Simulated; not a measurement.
**Ca: response to strain**

Base system: Ca in the fcc (Cu type) structure (space group Fm-3m, No. 225; a = 5.456 Å; relaxed with 0.1 eV smearing). Axes: x, y, z lie along the cube axes.

Strains are applied to the cell and any free atomic positions relax.

The values are results of Kohn–Sham DFT with the PBEsol functional, run with PAW and 420 eV plane waves, no spin-orbit coupling, not measurements.

Notes on the quantities. energy relative to the base: free energy F.

```json
[
 {"case": "base", "shortest interatomic distance": "7.290 bohr", "energy relative to the base": "0 meV/atom"},
 {"case": "tensor shear ε_xy = +0.29 %", "shortest interatomic distance": "7.269 bohr", "energy relative to the base": "+0.1 meV/atom"},
 {"case": "tensor shear ε_xy = +1.14 %", "shortest interatomic distance": "7.207 bohr", "energy relative to the base": "+1.1 meV/atom"},
 {"case": "tensor shear ε_xy = +1.71 %", "shortest interatomic distance": "7.166 bohr", "energy relative to the base": "+2.4 meV/atom"},
 {"case": "tensor shear ε_xy = +1.43 %", "shortest interatomic distance": "(withheld)", "energy relative to the base": "(withheld)"},
 {"case": "tensor shear ε_xy = +0.86 %", "shortest interatomic distance": "7.228 bohr", "energy relative to the base": "+0.6 meV/atom"},
 {"case": "tensor shear ε_xy = +0.57 %", "shortest interatomic distance": "7.249 bohr", "energy relative to the base": "+0.3 meV/atom"},
 {"case": "tensor shear ε_xy = +2.00 %", "shortest interatomic distance": "7.144 bohr", "energy relative to the base": "+3.3 meV/atom"}
]
```

Q: Complete the table.

A: 
- tensor shear ε_xy = +1.43 %, shortest interatomic distance: 7.186 bohr
- tensor shear ε_xy = +1.43 %, energy relative to the base: +1.7 meV/atom

No phonon test of stability was made.
